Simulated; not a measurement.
# Br on the 1x1 (0001) surface of corundum (cut with top plane Al), one in a 1x1 cell, started at the site 'top O'

Host crystal: corundum, with a band gap (PBE, scalar-relativistic without spin-orbit coupling).

These are PBE (plane waves to 420 eV, PAW) values and carry that method's errors.

Set-up: 21 atoms, 6.7 Å thick at the start under the adsorbate (thin: gaps and levels are the slab's own); mesh 6x6x1; 0.01 eV smearing; dipole correction on; 9 atoms held, the rest relaxed; no symmetry held; spin-polarised, ending with about 1.0 μB a cell; orders that need a larger cell were not tried, no spin-orbit, no U, no dispersion correction. The slab shows no gap over 0.04 eV on its mesh. At the end it is bonded to Al. In PBE it is, or lies within 0.03 eV of, the lowest of the starts that converged.

```json
{
 "adsorption energy against ½ Br2(g)": "-0.013 eV",
 "work_function_of_the_top_face": "7.46 eV",
 "change_of_the_step_from_the_bottom_to_the_top_vacuum_level_against_the_clean_slab": "1.16 eV",
 "energy_released_by_relaxation": "2.33 eV",
 "height of the binding atom over the mean of the host atoms within 0.3 Å of the top one": "2.338 Å",
 "nearest_host_atoms_of_the_binding_atom": "Al at 2.34 Å, O at 3.40 Å, O at 3.41 Å",
 "largest_move_of_a_host_atom": "0.52 Å",
 "caution": "the clean host was not checked against rearrangement in a larger or rattled cell",
 "note": "in the relaxation the adsorbate left its starting site by 1.7 Å",
 "cost": "about 40 core-minutes (a rough figure)"
}
```

A negative adsorption energy means that the adsorbate is more stable on the surface than in its reference.
